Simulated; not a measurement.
# C under a change: strain tensor (xx, yy, zz, yz, xz, xy) = (+0.41, −1.38, −0.12, −1.04, −0.14, +0.22) %

Consider C in the graphite type structure (space group P6_3/mmc, No. 194; a = 2.458 Å, c = 6.565 Å; layered, stacked along the Cartesian z axis). Axes: x lies along a and z along c of the hexagonal cell.

Perturbation: strain tensor (xx, yy, zz, yz, xz, xy) = (+0.41, −1.38, −0.12, −1.04, −0.14, +0.22) %, atoms relaxed at fixed cell.

Computed with PBEsol-D3(BJ), scalar-relativistic without spin-orbit coupling, earlier PAW set. k-mesh 15×15×5 (Γ-centred); smearing 0.05 eV (Fermi–Dirac).

The volume per atom drops by 0.095 Å³ to 8.49 Å³ and the space group goes from P6_3/mmc (No. 194) to P-1 (No. 2). The shortest interatomic distance drops by 0.015 Å to 1.404 Å and the energy grows by 5.8 meV/atom. The pressure (mean of the normal stresses, compression positive) goes from zero to 4.6 GPa and the band gap remains zero. The stress (xx, yy, zz, yz, xz, xy; compression positive) amounts to (-1.2, 14.9, 0.0, -0.1, 0.0, -2.0) GPa (rough).

Final structure:

```xyz
4
Lattice="2.4682 0.0054 -0.0034 -1.2294 2.0967 -0.0203 -0.0092 -0.0679 6.5570" Properties=species:S:1:pos:R:3 pbc="T T T"
C      0.0036    -0.0025     1.6390
C     -0.0128    -0.0655     4.9180
C      0.0077     1.4015     1.6244
C      1.2219     0.6326     4.9089
```

Without a gap, meshes like the base's 15×15×5 leave anisotropic stresses uncertain by several tenths of a GPa, and small strain energies with them. Stability against distortions was not tested. Gaps under 0.05 eV, about the width of the smearing, are given as zero.
